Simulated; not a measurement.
The parent structure is MoSe2 in the 2H-MoS2 type structure (space group P6_3/mmc, No. 194; layered, stacked along the Cartesian z axis).

```cif
data_Mo2Se4
_chemical_formula_sum 'Mo2 Se4'
_space_group_name_H-M_alt 'P 1'
_space_group_IT_number 1
_cell_length_a 3.30541
_cell_length_b 3.30541
_cell_length_c 13.09573
_cell_angle_alpha 90.000
_cell_angle_beta 90.000
_cell_angle_gamma 120.000
loop_
_space_group_symop_operation_xyz
  'x, y, z'
loop_
_atom_site_label
_atom_site_type_symbol
_atom_site_fract_x
_atom_site_fract_y
_atom_site_fract_z
_atom_site_occupancy
Mo1 Mo 0.33333 0.66667 0.25000 1
Mo2 Mo 0.66667 0.33333 0.75000 1
Se1 Se 0.33333 0.66667 0.62344 1
Se2 Se 0.66667 0.33333 0.12344 1
Se3 Se 0.66667 0.33333 0.37656 1
Se4 Se 0.33333 0.66667 0.87656 1
```

Computed with r2SCAN+rVV10/PAW, scalar-relativistic without spin-orbit coupling.

One change was made to it. Results:

The band gap becomes zero (base: 0.98 eV); the lattice parameter a shrinks by 0.343 Å to 2.962 Å.

Q: Which change produced these results?
(A) pressure 60 GPa
(B) pressure −1 GPa
(C) pressure 18 GPa
(D) pressure 1.8 GPa

A: A, pressure 60 GPa. For comparison, the band gap in the other runs: pressure 1.8 GPa gives 0.85 eV; pressure 18 GPa gives 0.31 eV; pressure −1 GPa gives 1.10 eV.

The mesh was chosen for an insulator and is coarse for the gapless case. Load acts through the strain it causes; cell and atoms are relaxed under it. No phonon test of stability was made. Competing high-pressure phases were not computed. The final runs are not spin-polarised. A zero or small gap of MoSe2 under pressure 60 GPa can be the functional's error rather than a property of the material.
